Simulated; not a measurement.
Base system: Cs₂AgBiBr₆ (space group Fm-3m, No. 225; a = 11.4770 Å). Axes: x, y, z lie along the cube axes.

All numbers come from PBE, PAW, 420 eV (spin-orbit coupling left out).

Strains are applied to the cell and any free atomic positions relax; under biaxial strain the out-of-plane vector relaxes too.

One change was made to it. Results:

```csv
quantity,base,after
"pressure (mean of the normal stresses, compression positive)",0.00 GPa,-0.56 GPa
shortest interatomic distance,2.854 Å,2.839 Å
band gap,1.32 eV,1.30 eV
```

Q: Which change produced these results?
A. tensor shear ε_xz = −1.39 %
B. biaxial strain +3.28 %, plane normal [110], relaxed out of plane
C. uniaxial strain ε_xx = +3.45 %
D. tensor shear ε_xy = −2.28 %
E. tensor shear ε_xz = +2.34 %

A: C, uniaxial strain ε_xx = +3.45 %. For comparison, the shortest interatomic distance in the other runs: biaxial strain +3.28 %, plane normal [110], relaxed out of plane gives 2.849 Å; tensor shear ε_xz = +2.34 % gives 2.853 Å; tensor shear ε_xy = −2.28 % gives 2.853 Å; tensor shear ε_xz = −1.39 % gives 2.853 Å.

A biaxial case was relaxed in a doubled cell and then solved in the primitive one. With Bi present, leaving out spin-orbit coupling can change the band edges. No phonon test of stability was made.
